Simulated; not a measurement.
Worked example: self-consistent single point of ZrC (Fm-3m, 2 atoms in the cell) in the unnamed code.

Computed with PBE with spin-orbit coupling, PAW files (plane waves; the unnamed code).

```
ZrC
1.0
    0.00000     2.30888     2.30888
    2.30888     0.00000     2.30888
    2.30888     2.30888     0.00000
Zr C
1 1
Direct
  0.00000   0.00000   0.00000
  0.50000   0.50000   0.50000
```

Reference input (self-consistent single point, DFT, PBE, plane waves, PAW files): kpoints.mp_grid.grid = 10 10 10; hamiltonian.xc = pbe; hamiltonian.pseudopotentials = {kind: paw} (an earlier, softer set of the program's PAW files); scf.occupations.method = gaussian; scf.occupations.width = 0.2 eV. This run's input differs from it in these lines:

Unnamed-code input:
```diff
@@ -12,3 +12,6 @@
   xc: pbe
-  pseudopotentials: { paw: { folder: ./paw }, kind: paw }
+  pseudopotentials: { paw: { folder: ./paw }, kind: paw_fr }
+magnetization:
+  noncollinear: true
+  spin_orbit: true
 scf:
```

Output, abridged:

```
SCF iter   1: F=—  HF=-4437.986293 eV  |F-HF|=—  |Δ(HF+E_count)|=         —  Δρ=9.18e-2  dr2=3.09e0  dr2_m=0.00e0 (ungated)  ethr=3.10e-3  |M|=0.00e0 ∫|m|=0.00e0 μB  |m|>n=0.0e0 m-floor=0.0e0 τ_xc=0.0e0  β_m=0.30  ⟨swp⟩=5.4  Hψ=2703  notcnv=0
all-band conjugate gradients solve this SCF's bands
preconditioner: auto → none
   [... lines left out ...]
SCF iter   6: F=—  HF=-4437.311814 eV  |F-HF|=—  |Δ(HF+E_count)|=   4.93e-6  Δρ=2.90e-5  dr2=1.04e-7  dr2_m=0.00e0 (ungated)  ethr=2.38e-8  |M|=0.00e0 ∫|m|=0.00e0 μB  |m|>n=0.0e0 m-floor=0.0e0 τ_xc=0.0e0  β_m=0.85  ⟨swp⟩=2.3  Hψ=754  notcnv=0  defer=102
SCF iter   7: F=-4437.311814 eV  HF=-4437.311814 eV  |F-HF|=1.06e-9  |Δ(HF+E_count)|=   3.64e-8  Δρ=2.81e-6  dr2=1.63e-9  dr2_m=0.00e0 (ungated)  ethr=6.25e-10  |M|=0.00e0 ∫|m|=0.00e0 μB  |m|>n=0.0e0 m-floor=0.0e0 τ_xc=0.0e0  ⟨swp⟩=9.2  Hψ=2604  notcnv=0
SCF 1 converged in 7 iterations: F = -4437.311814 eV  dr2 = 1.63e-9
Magnetization: |M| = 0.0000 μB,  M = (+0.0000, +0.0000, +0.0000) μB
Absolute magnetization: 0.0000 μB (∫|m|)
  site 0: m = (+0.0000, +0.0000, +0.0000) μB, |m| = 0.0000 μB  (R = 0.95 Å)
  site 1: m = (+0.0000, +0.0000, +0.0000) μB, |m| = 0.0000 μB  (R = 0.95 Å)
Free energy (F): -4437.311814 eV
Internal energy: -4437.305800 eV  (E = F + TS)
E sigma→0 (E₀):  -4437.308807 eV
Entropy (-TS):   -0.006014 eV (-3.007 meV/atom)
Fermi energy:    15.766076 eV
--- Forces (eV/Å), atoms counted from 1 ---
  atom   1  Zr    -0.00000000     0.00000000     0.00000000
  atom   2  C      0.00000000     0.00000000    -0.00000000
--- Stress (GPa, compression-positive) ---
       14.683128       0.000000      -0.000000
       -0.000000      14.683128       0.000000
       -0.000000       0.000000      14.683128
  P = ⅓ Tr σ = 14.6831 GPa (146.831 kbar)
  The stress holds the Pulay correction. Without it, at fixed plane waves, as pw.x and ABINIT print it: P = 14.5570 GPa
```

The run converged in 7 iterations. Against the reference run the pressure moves little (14.72 to 14.68 GPa).

The starting cell has typed, rounded lattice constants, without a prior relaxation at this level. Its lattice was rescaled by a random factor within 2.5 % of one. With a pressure of about 15 GPa the cell is away from its equilibrium volume at this level. The unnamed code's pressure includes its estimate of the finite-basis (Pulay) stress.
